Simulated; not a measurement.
We look at the formation energy of the neutral V_Si in Si (diamond, Fd-3m). Reaction: 215 Si (diamond) → cell A.

Cell A: a supercell of 216 sites of Si (diamond, Fd-3m) with one empty Si site amid 4 Si; spin state with PBE: run without spin, k-point mesh 1×1×1.
```
Si
1.0
   16.40912     0.00000     0.00000
    0.00000    16.40912     0.00000
    0.00000     0.00000    16.40912
Si
215
Direct
  0.08298   0.25004   0.08387
  0.00000   0.00000   0.16680
  0.08323   0.08323   0.25043
  0.00000   0.16676   0.00000
  0.25011   0.25011   0.25018
  0.16676   0.00000   0.00000
  0.25004   0.08298   0.08387
  0.16657   0.16657   0.16702
  0.08413   0.25059   0.41710
  0.00000   0.00000   0.50000
  0.08459   0.08459   0.58300
  0.00020   0.16692   0.33404
  0.25576   0.25576   0.58269
  0.16692   0.00020   0.33404
  0.25059   0.08413   0.41710
  0.16978   0.16978   0.50049
  0.08374   0.25018   0.74894
  0.00000   0.00000   0.83320
  0.08338   0.08338   0.91659
  0.99980   0.16692   0.66596
  0.24944   0.24944   0.91686
  0.16692   0.99980   0.66596
  0.25018   0.08374   0.74894
  0.16655   0.16655   0.83265
  0.08277   0.58337   0.08435
  0.00038   0.33348   0.16812
  0.08422   0.41679   0.25142
  0.00000   0.50000   0.00000
  0.25103   0.58351   0.24968
  0.16554   0.33313   0.99934
  0.24890   0.41643   0.08243
  0.16694   0.49969   0.16709
  0.08404   0.58302   0.41714
  0.00000   0.33371   0.50000
  0.08404   0.41698   0.58286
  0.00000   0.50000   0.33413
  0.25349   0.58223   0.58285
  0.16849   0.33382   0.33469
  0.25349   0.41777   0.41715
  0.16842   0.50000   0.50000
  0.08422   0.58321   0.74858
  0.99962   0.33348   0.83188
  0.08277   0.41663   0.91565
  0.00000   0.50000   0.66587
  0.24890   0.58357   0.91757
  0.16798   0.33412   0.66618
  0.25103   0.41649   0.75032
  0.16694   0.50031   0.83291
  0.08338   0.91662   0.08341
  0.99962   0.66652   0.16812
  0.08374   0.74982   0.25106
  0.00000   0.83324   0.00000
  0.25018   0.91626   0.25106
  0.16554   0.66687   0.00066
  0.24944   0.75056   0.08314
  0.16655   0.83345   0.16735
  0.08459   0.91541   0.41700
  0.00000   0.66629   0.50000
  0.08413   0.74941   0.58290
  0.99980   0.83308   0.33404
  0.25059   0.91587   0.58290
  0.16798   0.66588   0.33382
  0.25576   0.74424   0.41731
  0.16978   0.83022   0.49951
  0.08323   0.91677   0.74957
  0.00038   0.66652   0.83188
  0.08298   0.74996   0.91613
  0.00020   0.83308   0.66596
  0.25004   0.91702   0.91613
  0.16849   0.66618   0.66531
  0.25011   0.74989   0.74982
  0.16657   0.83343   0.83298
  0.41643   0.24890   0.08243
  0.33348   0.00038   0.16812
  0.41679   0.08422   0.25142
  0.33313   0.16554   0.99934
  0.58351   0.25103   0.24968
  0.50000   0.00000   0.00000
  0.58337   0.08277   0.08435
  0.49969   0.16694   0.16709
  0.41777   0.25349   0.41715
  0.33371   0.00000   0.50000
  0.41698   0.08404   0.58286
  0.33382   0.16849   0.33469
  0.58223   0.25349   0.58285
  0.50000   0.00000   0.33413
  0.58302   0.08404   0.41714
  0.50000   0.16842   0.50000
  0.41649   0.25103   0.75032
  0.33348   0.99962   0.83188
  0.41663   0.08277   0.91565
  0.33412   0.16798   0.66618
  0.58357   0.24890   0.91757
  0.50000   0.00000   0.66587
  0.58321   0.08422   0.74858
  0.50031   0.16694   0.83291
  0.41650   0.58350   0.08263
  0.33203   0.33203   0.16426
  0.41531   0.41531   0.24621
  0.33279   0.50000   0.00000
  0.58469   0.58469   0.24621
  0.50000   0.33279   0.00000
  0.58350   0.41650   0.08263
  0.50000   0.50000   0.16540
  0.43397   0.56603   0.41500
  0.34419   0.34419   0.50250
  0.43397   0.43397   0.58500
  0.33616   0.49952   0.33172
  0.56603   0.56603   0.58500
  0.49952   0.33616   0.33172
  0.56603   0.43397   0.41500
  0.41531   0.58469   0.75379
  0.33316   0.33316   0.83417
  0.41650   0.41650   0.91737
  0.33616   0.50048   0.66828
  0.58350   0.58350   0.91737
  0.50048   0.33616   0.66828
  0.58469   0.41531   0.75379
  0.50000   0.50000   0.83460
  0.41663   0.91723   0.08435
  0.33316   0.66684   0.16583
  0.41649   0.74897   0.24968
  0.33313   0.83446   0.00066
  0.58321   0.91578   0.25142
  0.50000   0.66721   0.00000
  0.58357   0.75110   0.08243
  0.50031   0.83306   0.16709
  0.41698   0.91596   0.41714
  0.34419   0.65581   0.49750
  0.41777   0.74651   0.58285
  0.33412   0.83202   0.33382
  0.58302   0.91596   0.58286
  0.50048   0.66384   0.33172
  0.58223   0.74651   0.41715
  0.50000   0.83158   0.50000
  0.41679   0.91578   0.74858
  0.33203   0.66797   0.83574
  0.41643   0.75110   0.91757
  0.33382   0.83151   0.66531
  0.58337   0.91723   0.91565
  0.49952   0.66384   0.66828
  0.58351   0.74897   0.75032
  0.49969   0.83306   0.83291
  0.75056   0.24944   0.08314
  0.66652   0.99962   0.16812
  0.74982   0.08374   0.25106
  0.66687   0.16554   0.00066
  0.91626   0.25018   0.25106
  0.83324   0.00000   0.00000
  0.91662   0.08338   0.08341
  0.83345   0.16655   0.16735
  0.74424   0.25576   0.41731
  0.66629   0.00000   0.50000
  0.74941   0.08413   0.58290
  0.66588   0.16798   0.33382
  0.91587   0.25059   0.58290
  0.83308   0.99980   0.33404
  0.91541   0.08459   0.41700
  0.83022   0.16978   0.49951
  0.74989   0.25011   0.74982
  0.66652   0.00038   0.83188
  0.74996   0.08298   0.91613
  0.66618   0.16849   0.66531
  0.91702   0.25004   0.91613
  0.83308   0.00020   0.66596
  0.91677   0.08323   0.74957
  0.83343   0.16657   0.83298
  0.75110   0.58357   0.08243
  0.66684   0.33316   0.16583
  0.74897   0.41649   0.24968
  0.66721   0.50000   0.00000
  0.91578   0.58321   0.25142
  0.83446   0.33313   0.00066
  0.91723   0.41663   0.08435
  0.83306   0.50031   0.16709
  0.74651   0.58223   0.41715
  0.65581   0.34419   0.49750
  0.74651   0.41777   0.58285
  0.66384   0.50048   0.33172
  0.91596   0.58302   0.58286
  0.83202   0.33412   0.33382
  0.91596   0.41698   0.41714
  0.83158   0.50000   0.50000
  0.74897   0.58351   0.75032
  0.66797   0.33203   0.83574
  0.75110   0.41643   0.91757
  0.66384   0.49952   0.66828
  0.91723   0.58337   0.91565
  0.83151   0.33382   0.66531
  0.91578   0.41679   0.74858
  0.83306   0.49969   0.83291
  0.74996   0.91702   0.08387
  0.66797   0.66797   0.16426
  0.74989   0.74989   0.25018
  0.66687   0.83446   0.99934
  0.91677   0.91677   0.25043
  0.83446   0.66687   0.99934
  0.91702   0.74996   0.08387
  0.83343   0.83343   0.16702
  0.74941   0.91587   0.41710
  0.65581   0.65581   0.50250
  0.74424   0.74424   0.58269
  0.66618   0.83151   0.33469
  0.91541   0.91541   0.58300
  0.83151   0.66618   0.33469
  0.91587   0.74941   0.41710
  0.83022   0.83022   0.50049
  0.74982   0.91626   0.74894
  0.66684   0.66684   0.83417
  0.75056   0.75056   0.91686
  0.66588   0.83202   0.66618
  0.91662   0.91662   0.91659
  0.83202   0.66588   0.66618
  0.91626   0.74982   0.74894
  0.83345   0.83345   0.83265
```

Reference: Si (diamond, Fd-3m), 216 atoms in the cell, the relaxed perfect crystal repeated, atoms not moved again, k-point mesh 1×1×1 on the run's own vectors.

All numbers come from an electronic-structure code, plane waves with PAW, its PAW set soft_1, cutoff 420 eV. The structures are at rest with PBE, within the held lattices; other levels are single points on them. Neutral cells; Fermi-Dirac smearing of at most 0.05 eV in the solids, energies taken to zero width. The lattices are those relaxed with PBE, so at other levels the solids can be strained, which adds to the spread. Larger cells are relaxed from a start prepared with the learned potential CHGNet till forces fall under 0.03 eV/Å, which some starts already meet. A dispersion term (D3(BJ), or D4 for r2SCAN) was computed beside these levels and is taken off wherever the name lacks it. Space groups of crystals are read within 0.01 Å. Nuclei at rest; no vibrational terms. Cells are local rest points, mostly with their start's symmetry. No correction for cell size. Mesh and cell size may move defect energies by 0.1 eV or more. Cell A has symmetry P-42m within 0.02 Å and got no random move, so less symmetric positions, which may lie lower, weren't tried.

Problem. Give the value at the level PBE.

Solution. 3.42 eV, for 215 Si (diamond) → cell A.

Problem. How does the value move with the functional?

Solution. 
| Level | value (eV) | less PBE |
|---|---|---|
| HSE06 | 4.30 | 0.88 |

The levels shown span 0.88 eV, from PBE (3.42) to HSE06 (4.30).
